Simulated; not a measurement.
**CuI: pressure series**

Consider CuI in the zinc blende structure (space group F-43m, No. 216; a = 6.079 Å).

Cell and atoms are relaxed at each pressure.

All numbers come from PBE (PAW; 420 eV plane waves; scalar-relativistic without spin-orbit coupling).

Candidates:
(a) pressure 60 GPa
(b) pressure 9 GPa
(c) pressure −2 GPa
(d) pressure 1.8 GPa
(e) pressure 30 GPa

For the base:

| Quantity | Value |
|---|---|
| Band gap | 1.10 eV |

Question: Order them by band gap, highest first.

Answer: (e) pressure 30 GPa (1.93 eV), (b) pressure 9 GPa (1.56 eV), (a) pressure 60 GPa (1.50 eV), (d) pressure 1.8 GPa (1.21 eV), (c) pressure −2 GPa (0.96 eV)

With I present, leaving out spin-orbit coupling can change the band edges. Load acts through the strain it causes; cell and atoms are relaxed under it. Stability against distortions was not tested. Tetrahedral semiconductors of this kind turn to denser phases somewhere between about 1 and 50 GPa; those were not computed, so compressed cells here can lie past the real transition. All final runs are without spin polarisation.
